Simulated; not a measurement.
A structure of (SrTiO3)2/(BaTiO3)1 cubic perovskite (001) superlattice on SrTiO3 (BaTiO3 held in this type, which need not be the stable form; untilted and non-polar, as the cell's symmetry holds it, where a distortion can lie lower) off equilibrium:

```yaml
crystal:
  lattice:
    - [3.93647, 0.00000, 0.00000]
    - [0.00000, 3.93647, 0.00000]
    - [0.00000, 0.00000, 11.97927]
  atoms:
    - { symbol: Sr, position: [0.00000, 0.00000, 0.00000] }
    - { symbol: O, position: [0.50000, 0.50000, 0.00000] }
    - { symbol: Ti, position: [0.50000, 0.50000, 0.16430] }
    - { symbol: O, position: [0.50000, 0.00000, 0.16430] }
    - { symbol: O, position: [0.00000, 0.50000, 0.16430] }
    - { symbol: Sr, position: [0.00000, 0.00000, 0.32861] }
    - { symbol: O, position: [0.50000, 0.50000, 0.32861] }
    - { symbol: Ti, position: [0.50000, 0.50000, 0.49291] }
    - { symbol: O, position: [0.50000, 0.00000, 0.49291] }
    - { symbol: O, position: [0.00000, 0.50000, 0.49291] }
    - { symbol: Ba, position: [0.00000, 0.00000, 0.66430] }
    - { symbol: O, position: [0.50000, 0.50000, 0.66430] }
    - { symbol: Ti, position: [0.50000, 0.50000, 0.83570] }
    - { symbol: O, position: [0.50000, 0.00000, 0.83570] }
    - { symbol: O, position: [0.00000, 0.50000, 0.83570] }
```

Level of theory: PBE (plane waves to 420 eV, PAW). Spin–orbit coupling is left out; the runs are not spin-polarised. Its k-point mesh 6×6×2, Fermi–Dirac width 0.01 eV.

**Question.** What forces act on the atoms (eV/Å, in the order given), and what is the pressure?

**Answer.** 
```tsv
atom	Fx	Fy	Fz
Sr1	0.000	0.000	-0.050
O2	0.000	0.000	-0.095
Ti3	0.000	0.000	0.000
O4	0.000	0.000	0.000
O5	0.000	0.000	0.000
Sr6	0.000	0.000	0.050
O7	0.000	0.000	0.095
Ti8	0.000	0.000	0.301
O9	0.000	0.000	-0.211
O10	0.000	0.000	-0.211
Ba11	0.000	0.000	0.000
O12	0.000	0.000	0.000
Ti13	0.000	0.000	-0.301
O14	0.000	0.000	0.211
O15	0.000	0.000	0.211
```

Pressure: 1.30 GPa.
